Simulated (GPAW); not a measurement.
A self-consistent single point of Pd (Fm-3m, 1 atom in the cell) with GPAW.

Method: PBE, GPAW PAW datasets PBE (gpaw-data 1.0.1) (plane waves; GPAW).

The change in words: lattice scaled by 0.98. Reference geometry:
```yaml
crystal:
  lattice:
    - [0.00000, 1.99195, 1.99195]
    - [1.99195, 0.00000, 1.99195]
    - [1.99195, 1.99195, 0.00000]
  atoms:
    - { symbol: Pd, position: [0.00000, 0.00000, 0.00000], spin: 1.0 }
```
(The spins are starting values, not results.)

Reference input (self-consistent single point, DFT PBE, plane waves, GPAW PAW datasets PBE (gpaw-data 1.0.1)): spinpol = true; mode = pw; ecut = 600 eV; xc = PBE; kpts = 10 10 10; mesh shift (steps) = 0 0 0; occupations.name = methfessel-paxton; occupations.width = 0.272 eV; occupations.order = 0; nbands = -7; convergence.density = 1e-05 e/electron; convergence.energy = 1e-05 eV/electron. This run's input differs from it in these lines:

```diff
@@ -5,5 +5,5 @@
 atoms = Atoms(['Pd'],
-              cell=[[0.000000, 1.991947, 1.991947],
-                    [1.991947, 0.000000, 1.991947],
-                    [1.991947, 1.991947, 0.000000]],
+              cell=[[0.000000, 1.952108, 1.952108],
+                    [1.952108, 0.000000, 1.952108],
+                    [1.952108, 1.952108, 0.000000]],
               scaled_positions=[[0.000000, 0.000000, 0.000000]],
```

Log, with long lists cut:

```
     iter     time        total  log10-change:  magmom
                         energy   eigst   dens
iter:   1 --:--:--    -3.812828                   +0.9870
iter:   2 --:--:--    -3.920128   -1.31  -1.68    +0.5325
iter:   3 --:--:--    -3.916229   -2.24  -1.69    +0.1421
iter:   4 --:--:--    -3.894238   -2.48  -1.85    +0.1171
iter:   5 --:--:--    -3.888004   -3.29  -2.37    +0.0758
iter:   6 --:--:--    -3.888750   -3.67  -2.90    +0.0126
iter:   7 --:--:--    -3.888181   -4.69  -3.10    -0.0081
iter:   8 --:--:--    -3.888181   -5.73  -3.56    -0.0071
iter:   9 --:--:--    -3.888182c  -6.71  -4.03    -0.0058
iter:  10 --:--:--    -3.888176c  -6.21  -4.02    -0.0043
iter:  11 --:--:--    -3.888175c  -6.62  -4.19    -0.0014
iter:  12 --:--:--    -3.888175c  -7.73c -4.93    -0.0001
iter:  13 --:--:--    -3.888175c  -8.92c -5.73c   +0.0002
Converged after 13 iterations.

Dipole moment: (-0.000000, -0.000000, -0.000000) |e|*Ang

Total magnetic moment: (0.000000, 0.000000, 0.000160)
Local magnetic moments:
   0 Pd ( 0.000000,  0.000000,  0.000153)

Energy contributions relative to reference atoms: (reference = -137227.490718)

Kinetic:         -1.946723
Potential:       -2.519028
External:        +0.000000
XC:              +0.764858
Entropy (-ST):   -0.062050
Local:           -0.156257
SIC:             +0.000000
--------------------------
Free energy:     -3.919200
Extrapolated:    -3.888175

Spin contamination: 0.000002 electrons
Showing only first 2 kpts
                      Up                     Down
 Kpt  Band  Eigenvalues  Occupancy  Eigenvalues  Occupancy
  0     6      6.56543    1.00000      6.56557    1.00000
   [... lines left out ...]
  1     9     27.28871    0.00000     27.28875    0.00000

Fermi level: 9.41269

No gap
No difference between direct/indirect transitions
Energy (eV): -3.888175

Forces in eV/Ang:
  0 Pd    0.00000    0.00000    0.00000

Stress tensor:
    -0.034963     0.000000     0.000000
     0.000000    -0.034963     0.000000
     0.000000     0.000000    -0.034963
Stress (GPa, Voigt): [-5.6017 -5.6017 -5.6017  0.      0.      0.    ]
```

The run converged in 13 iterations. GPAW prints stress with tension positive. Against the reference run the free energy rises by 1.1 meV/atom and the pressure goes from -4.59 to 5.60 GPa. The energy extrapolated to zero smearing falls instead, from -3.886926 to -3.888175 eV, so the sign of this small energy change depends on how the wide smearing (0.272 eV) is treated.

The starting cell comes from a database of computed structures (which also holds hypothetical and non-ambient phases and stackings), without a prior relaxation at this level. Its lattice was rescaled by a random factor within 2.5 % of one. For this run, on top of that: lattice scaled by 0.98. The starting moments vanished: the run ended non-magnetic. With a pressure of about 6 GPa the cell is away from its equilibrium volume at this level.
